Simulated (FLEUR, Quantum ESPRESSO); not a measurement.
SmSi2Ir2 (I4/mmm, 5 atoms in the cell) computed with different codes at matched settings

Self-consistent single point.

```
CELL_PARAMETERS angstrom
     -2.04508     2.04508     5.02012
      2.04508    -2.04508     5.02012
      2.04508     2.04508    -5.02012
ATOMIC_POSITIONS crystal
  Sm 0.00000 0.00000 0.00000
  Si 0.62353 0.62353 0.00000
  Si 0.37647 0.37647 0.00000
  Ir 0.25000 0.75000 0.50000
  Ir 0.75000 0.25000 0.50000
```
Moments meant for the start (each program seeds them in its own way; μB, in the order of the atoms Sm Si Si Ir Ir): 5.0 0.0 0.0 0.0 0.0.

All programs got the same cell, k-point mesh and kind of occupations, and the same starting moments (in FLEUR's words: jspins = 2; fermiSmearingEnergy = 0.00499791 Htr; mesh (inpgen div1-3) = 6 6 6); potentials, basis and cutoffs are each program's usual ones.

```tsv
code	model	largest force (eV/Å)	size of the net moment (μB/atom)	cutoff
FLEUR	LDA (Perdew-Zunger), all-electron FLAPW (FLEUR), scalar-relativistic valence	0.417	1.12	Kmax 3.9 1/bohr
Quantum ESPRESSO	LDA (PZ), SSSP 1.1.2 efficiency (PBE) pseudopotentials	0.352	1.12	50 Ry
```

The spread over the programs that give each value: largest force within 0.065 eV/Å; size of the net moment within 0.01 μB/atom (5.62 μB per cell in FLEUR, 5.58 in Quantum ESPRESSO).

The starting cell comes from a database of computed structures (which also holds hypothetical and non-ambient phases and stackings), without a prior relaxation at this level. On FLEUR's run: Spin-orbit coupling is off. With one magnetic atom in the cell only a parallel order is possible. With U or open f shells several self-consistent states can exist. The f electrons are in the valence without U or exact exchange, which can misplace them near the Fermi level. Spin-orbit terms, which matter for f shells, are left out. Values depend on the basis (sphere radii, cutoffs, local orbitals), which need not be converged.

Question: Why do the programs differ, and what cannot be compared?

Answer: Differences of this kind can come from the potentials, where these differ, and from what each basis and cutoff leave unconverged. The zero of total energies and Fermi levels follows the potentials and each program's conventions, so they are not compared here. FLEUR treats all electrons, but the usual bases taken here (sphere radii, linearisation, local orbitals, empty states) were not tested for convergence, so the values are no reference for the others. Site moments depend on each program's spheres or projections; the total moment of the cell does not.

Left out of this page: unnamed code (with a known weakness of the program); GPAW and Elk (stopped by limits of time or memory).
